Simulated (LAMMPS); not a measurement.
Consider a symmetric tilt boundary about [001] in Ni (fcc), boundary plane (830) of one grain on (8-30) of the other (0 K).

All values are model results, not measurements: classical force field (static), pair style eam/alloy, file NiAlH_jea.eam.alloy; code LAMMPS.

The boundary energy (lowest found) is 1.23 J/m². The excess volume comes out as 0.43 Å, the Σ is 73 and the rotation about the axis is 41.11 °. The disorientation (full cubic symmetry) is 41.11 °, the largest excess energy of an atom comes out as 0.35 eV and the lattice constant at 0 K comes out as 3.520 Å. The cost is about 100 core-seconds (a rough figure).

Potential: file NiAlH_jea.eam.alloy of the LAMMPS distribution; its header cites Moody and Baskes, Modell Sim Mater Sci Eng, 3, 289-307 (1995).
